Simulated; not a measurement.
```xyz
12
Lattice="4.0540 0.0000 0.0000 0.0000 4.0540 0.0000 0.0000 0.0000 17.6527" Properties=species:S:1:pos:R:3 pbc="T T T"
Zn     0.0000     0.0000     0.0294
Se     2.0270     0.0000     1.4666
Zn     2.0270     2.0270     2.9017
Se     0.0000     2.0270     4.3340
Zn     0.0000     0.0000     5.7665
Se     2.0270     0.0000     7.1989
Zn     2.0270     2.0270     8.6314
Se     0.0000     2.0270    10.0639
Zn     0.0000     0.0000    11.4962
Se     2.0270     0.0000    12.9313
Zn     2.0270     2.0270    14.3685
Te     0.0000     2.0270    16.0253
```

All values below come from PBE (plane waves to 420 eV, PAW). No spin–orbit coupling; with elements this heavy it can move edges by tenths of an eV. Its k-point mesh 6×6×2, Fermi–Dirac width 0.01 eV.

This cell holds two materials in layers. Name them, and give its gap.

A (001) superlattice of 5 double layers of ZnSe and 1 of ZnTe (both in the zinc blende type), in-plane lattice that of ZnSe; the cell holds Zn6Se5Te1.
- strain of bulk ZnTe held on this lattice, in plane and along the normal: -7.23 %, then +7.44 %
- PBE gap of the superlattice over the mesh and listed points off it: 0.89 eV
